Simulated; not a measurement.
Consider the formation energy of the neutral Mg_i in B (R-3m). Reaction: Mg (hcp) + 12 B (R-3m) → cell A.

Cell A: a supercell of 12 sites of B (R-3m) with Mg off the lattice sites (18 B at 2.20–2.59 Å); spin state with PBE: run without spin, k-point mesh 7×7×7.
```xyz
13
Lattice="5.0486 0.0033 0.0023 2.6693 4.2853 0.0023 2.6693 1.4832 4.0204" Properties=species:S:1:pos:R:3 pbc="T T T"
B      1.8193     2.8230     0.0376
B      8.5679     2.9488     3.9874
B      1.8193     1.0109     2.6360
B      8.5679     4.7609     1.3890
B      3.3580     0.0539     0.0376
B      7.0292     5.7179     3.9874
B      3.3084     2.9538     0.8711
B      7.0789     2.8180     3.1539
B      3.3084     1.8383     2.4707
B      7.0789     3.9335     1.5543
B      4.2556     1.2492     0.8711
B      6.1317     4.5226     3.1539
Mg     5.1936     2.8859     2.0125
```

Reference: Mg (hcp, P6₃/mmc), 2 atoms in the cell, k-point mesh 24×24×12 on the run's own vectors. Conventional cell: a = 3.195 Å, b = 3.195 Å, c = 5.197 Å, α = 90.00°, β = 90.00°, γ = 120.00°.

Reference: B (R-3m), 12 atoms in the cell, the relaxed perfect crystal repeated, atoms not moved again, k-point mesh 7×7×7 on the run's own vectors.

Computed with an electronic-structure code (plane waves, PAW), the program's default PAW set, cutoff 500 eV. The structures are at rest with PBE, within the held lattices; other levels are single points on them. Neutral cells; Fermi-Dirac smearing of at most 0.10 eV in the solids, energies taken to zero width. The lattices are those relaxed with PBE, so at other levels the solids can be strained. A dispersion term (D3(BJ), or D4 for r2SCAN) was computed beside these levels and is taken off wherever the name lacks it. No zero-point or thermal terms. Cells are local rest points, mostly with their start's symmetry. No correction for cell size. The cell is small for its defects, so this is an ordered compound on the host's lattice rather than an isolated defect.

### Question
Give the value at the level r2SCAN.

### Answer
3.04 eV, for Mg (hcp) + 12 B (R-3m) → cell A.

The program is a code for electronic structure.
